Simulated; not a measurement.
Input for fluorite (1 1 1) on CdF2 (1 1 1) (film strained to the substrate, faces as cut):

Input:
```yaml
crystal:
  lattice:
    - [3.8758181, 0.0, -0.028718313]
    - [-1.9379089, 3.3565569, -0.012404165]
    - [-1.65231146, -0.48535941, 29.413819461]
  atoms:
    - { symbol: Cd, position: [0.882767126, 0.165758553, 0.041005888] }
    - { symbol: Cd, position: [0.286048063, 0.778573123, 0.157184506] }
    - { symbol: Cd, position: [0.680959855, 0.463667801, 0.263694696] }
    - { symbol: Cd, position: [0.078721939, 0.160201289, 0.370736208] }
    - { symbol: Cd, position: [0.518443401, 0.98036769, 0.485922563] }
    - { symbol: F, position: [0.93073624, 0.108097647, 0.120291019] }
    - { symbol: F, position: [0.210243158, 0.841949758, 0.017582488] }
    - { symbol: F, position: [0.331792724, 0.791292777, 0.236561604] }
    - { symbol: F, position: [0.632822837, 0.448932866, 0.180329097] }
    - { symbol: F, position: [0.733573946, 0.489063837, 0.350560326] }
    - { symbol: F, position: [0.031442963, 0.137144974, 0.292644726] }
    - { symbol: F, position: [0.187039921, 0.308869861, 0.493535297] }
    - { symbol: F, position: [0.444022278, 0.855471392, 0.411719622] }
    - { symbol: Ca, position: [0.969364071, 0.778620224, 0.60231153] }
    - { symbol: Ca, position: [0.37747588, 0.492194867, 0.712183954] }
    - { symbol: Ca, position: [0.778376969, 0.186651495, 0.820919972] }
    - { symbol: Ca, position: [0.172140398, 0.866304387, 0.929704718] }
    - { symbol: F, position: [0.607207895, 0.087065357, 0.565546931] }
    - { symbol: F, position: [0.316218988, 0.451565121, 0.6239805] }
    - { symbol: F, position: [0.023248086, 0.814570237, 0.679911351] }
    - { symbol: F, position: [0.725299033, 0.164626608, 0.736017497] }
    - { symbol: F, position: [0.427501987, 0.513584245, 0.79103661] }
    - { symbol: F, position: [0.126718057, 0.857106981, 0.846748579] }
    - { symbol: F, position: [0.823034047, 0.197159026, 0.900712087] }
    - { symbol: F, position: [0.521090815, 0.538074904, 0.95555959] }
basis:
  ecutwfc: 420
  ecutrho_ratio: 4
  xc_grid: 2
kpoints:
  mp_grid: { grid: [7, 7, 1] }
hamiltonian:
  xc: pbe
  dispersion: none
  pseudopotentials: { kind: paw }
scf:
  n_extra_bands: 36
  occupations: { method: fermi_dirac, width: 0.05 }
output:
  forces: true
  stress: true
  eigenstates:
    kpoints:
      - [0, 0, 0]
      - [0.5, 0, 0]
      - [0, 0.5, 0]
      - [0.5, 0.5, 0]
    e_range: [-3.5, 3.5]
    localisation: true
relax:
  f_tol: 0.04
  max_steps: 70
  cell: { fix: [a, b, gamma], stress_tol: 0.3 }
```

These are PBE (plane waves to 420 eV, PAW) values and carry that method's errors. Spin–orbit coupling is left out; the runs are not spin-polarised. Its k-point mesh 7×7×1, Fermi–Dirac width 0.05 eV.

Problem. Write the closing report of this run, without the band table and long remarks, to eight decimals at most.

Solution. 
```
SCF converged after 6 iterations
Free energy (F): -61500.407584 eV
Harris-Foulkes:  -61500.407584 eV  (|F-HF|=1.46e-9)
Internal energy: -61500.392277 eV  (E = F + TS)
E sigma→0 (E₀):  -61500.399931 eV
Entropy (-TS):   -0.015307 eV (-0.612 meV/atom)
Fermi energy:    8.088052 eV
--- Per-component energies (eV) ---
  E_band       = -3504.998189
  E_kinetic    = 6940.124968
  E_local      = -41694.604914  (includes V_loc(G=0)·N_el)
  E_nonlocal   = 1605.249564
  E_hartree    = 18553.639201
  E_xc         = -2708.866313
  E_vxc        = -3427.718036  (∫ρ·V_xc dr)
  E_paw        = -27069.172790  (= ΣΔE_a)
  E_vpaw       = -4035.358840  (= ΣTr[D̂ρ^β])
  E_aug_tail   = 0.032788  (compensation charges beyond the density's cutoff)
  E_ewald      = -17126.794782
  E_smearing   = -0.015307  (= −TS)
  E_closure    = 0.000000  (closes the sum)
  Σ components = -61500.407584   (vs F -61500.407584, Δ=0.00e0)
--- Forces (eV/Å), atoms counted from 1 ---
  atom   1  Cd    -0.00231538    -0.00584406     0.00857576
  atom   2  Cd    -0.00096070     0.00025105     0.00576650
  atom   3  Cd     0.00056180    -0.00180909    -0.00070909
  atom   4  Cd     0.00051832    -0.00336720    -0.00972565
  atom   5  Cd    -0.00079172     0.00647772    -0.00829136
  atom   6  F     -0.00009938     0.00496218    -0.00844227
  atom   7  F      0.00260161     0.00131184     0.00399115
  atom   8  F      0.00268783    -0.00696297     0.01053358
  atom   9  F     -0.00294630     0.00888144    -0.00084791
  atom  10  F     -0.00419197     0.01154699     0.00564623
  atom  11  F      0.00288793    -0.00836182    -0.00133613
  atom  12  F      0.00063855    -0.00587986     0.00159981
  atom  13  F     -0.00034307     0.00356518     0.01851610
  atom  14  Ca     0.00032257     0.00539447     0.00840567
  atom  15  Ca     0.00032626     0.00136794     0.00847679
  atom  16  Ca    -0.00004099     0.00064380     0.01129327
  atom  17  Ca    -0.00028518    -0.00072014     0.01069814
  atom  18  F     -0.00088776    -0.00191493    -0.01198759
  atom  19  F      0.00034065    -0.00244980    -0.00513643
  atom  20  F      0.00056674     0.00016361    -0.00615983
  atom  21  F      0.00031498    -0.00104478    -0.01021099
  atom  22  F      0.00046665    -0.00059648    -0.00692383
  atom  23  F      0.00035043    -0.00162397    -0.00880931
  atom  24  F      0.00021731    -0.00144559    -0.00825433
  atom  25  F      0.00006233    -0.00254549    -0.00660276
  max |Σ_I F_I| component: 6.55e-5 eV/Å
--- Stress (GPa, compression-positive) ---
       -1.116995      -0.007398       0.001225
       -0.007398      -1.100074      -0.031306
        0.001225      -0.031306       0.067757
  P = ⅓ Tr σ = -0.7164 GPa (-7.164 kbar)
--- Relaxed structure (8 steps of the walk, 7 accepted, 1 SCFs on fresh bases) ---
  F+E_penalty+E_count = -61500.40758428 eV   max|allowed force component| = 1.851e-2 eV/Å   (the final SCF, on the basis selected at the relaxed cell)
  cell:  # Å, volume = 384.7586 Å³
    - [3.87579990, -2.62769106e-5, -0.03107756]
    - [-1.93806364, 3.35633348, -0.03246356]
    - [-1.66882085, -0.66987468, 29.60060869]
  atoms:
    - { symbol: Cd, position: [0.89881176, 0.17844723, 0.04133595] }
    - { symbol: Cd, position: [0.30601134, 0.86651539, 0.15525697] }
    - { symbol: Cd, position: [0.71049317, 0.57057297, 0.26267320] }
    - { symbol: Cd, position: [0.11445602, 0.27137036, 0.37019771] }
    - { symbol: Cd, position: [0.52802747, 0.98684696, 0.48485012] }
    - { symbol: F, position: [0.94944674, 0.18796375, 0.12054181] }
    - { symbol: F, position: [0.21545095, 0.83697783, 0.01678769] }
    - { symbol: F, position: [0.35891585, 0.89476728, 0.23499475] }
    - { symbol: F, position: [0.65507614, 0.54088506, 0.17929235] }
    - { symbol: F, position: [0.76542223, 0.59639622, 0.34651652] }
    - { symbol: F, position: [0.06216330, 0.24654905, 0.29046977] }
    - { symbol: F, position: [0.20493780, 0.32564782, 0.50024198] }
    - { symbol: F, position: [0.47109353, 0.94949841, 0.40579414] }
    - { symbol: Ca, position: [0.94138816, 0.69704647, 0.60408067] }
    - { symbol: Ca, position: [0.34620845, 0.40068787, 0.71204689] }
    - { symbol: Ca, position: [0.75149856, 0.10443488, 0.82033925] }
    - { symbol: Ca, position: [0.15645295, 0.80762315, 0.92817564] }
    - { symbol: F, position: [0.58845313, 0.02044860, 0.57409021] }
    - { symbol: F, position: [0.29175229, 0.37262808, 0.62967442] }
    - { symbol: F, position: [-0.00639707, 0.72418222, 0.68288180] }
    - { symbol: F, position: [0.69630065, 0.07598020, 0.73733094] }
    - { symbol: F, position: [0.39895018, 0.42800332, 0.79134685] }
    - { symbol: F, position: [0.10166803, 0.77973008, 0.84574377] }
    - { symbol: F, position: [0.80393195, 0.13131957, 0.89921661] }
    - { symbol: F, position: [0.50577710, 0.48239226, 0.95252135] }
```

Cost: around 23 core-minutes (rough).
